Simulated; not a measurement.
System: NiAs-type CoSb. Method: PBEsol-D3(BJ) (plane waves, PAW).

Settings: plane-wave cutoff 520 eV, 18×18×12 k mesh (along the axes of the cell as run), Fermi–Dirac smearing 0.05 eV, no spin polarisation, scalar-relativistic PAW data made under PBE.

Shape and atoms are relaxed at each volume.

Pressure at four volumes; x = ln(V/15.685 Å³). One pressure is withheld.

| V (Å³/atom) | x | P (GPa) |
|---|---|---|
| 15.057 | -0.0409 | ? |
| 15.371 | -0.0202 | 3.53 |
| 15.685 | 0.0000 | -0.01 |
| 16.312 | 0.0392 | -5.96 |

### Question
Pass a parabola P(x) through the three rows shown, estimate the bulk modulus and its pressure derivative near zero pressure, and predict the withheld pressure.

### Answer
Slopes between the rows: (-0.01 − (3.53))/(0.0000 − (-0.0202)) = -175.25 and (-5.96 − (-0.01))/(0.0392 − (0.0000)) = -151.79 GPa. Their difference over the span 0.0594 is c = 23.46/0.0594 = 394.9 GPa, so P(x) = 3.53 + (-175.25)(x − (-0.0202)) + 394.9 (x − (-0.0202))(x − (0.0000)). At the middle row B = −dP/dx = −[-175.25 + 394.9 × 0.0202] = 167.3 GPa, and B′ = dB/dP = 2c/B = 4.7. At x = -0.0409 the parabola gives 7.49 GPa; the run gives 7.49 GPa. The Birch–Murnaghan fit to the energies at all volumes has B0 = 167 GPa and B′ = 4.8.

Note: the bulk modulus comes from volumes at which shape and atoms were relaxed.

Spin–orbit coupling is not included.
